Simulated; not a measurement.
monolayer 1T SnS2 under biaxial strain, atoms relaxed at each strain; no spin-orbit coupling. The unstrained cell has an area of 11.863 Å². With ΔE the energy over the unstrained sheet and ε the strain as a fraction, ΔE/ε² = A·(C11 + C12) + c·ε for a hexagonal sheet at rest.

The numbers are results of PBE (plane waves to 420 eV, PAW), not measurements.

```csv
run,strain (%),ΔE/ε² (eV a cell)
-4 %,-4,70.9
-2 %,-2,?
+2 %,2,60.5
+4 %,4,57.5
+6 %,6,54.6
```

**Question.** Fit a straight line y = a·x + b by least squares to the 4 complete rows (x: strain (%); y: ΔE/ε² (eV a cell)).

**Answer.** the means are x̄ = 2.00 and ȳ = 60.875; Σ(x − x̄)² = 56.000 and Σ(x − x̄)(y − ȳ) = -92.000, so a = -1.643 and b = ȳ − a·x̄ = 64.16. The largest residual is 0.38. The intercept gives the biaxial modulus C11 + C12 = b/A = 87 N/m (1 eV/Å² = 16.02 N/m); the slope is the softening under tension.

**Question.** What does the line predict for the withheld row, -2 %, and what did the calculation give?

**Answer.** the line gives 67.4; the calculation gave 67.4, a miss of 0.0, of the size of the fitted rows' scatter and rounding.
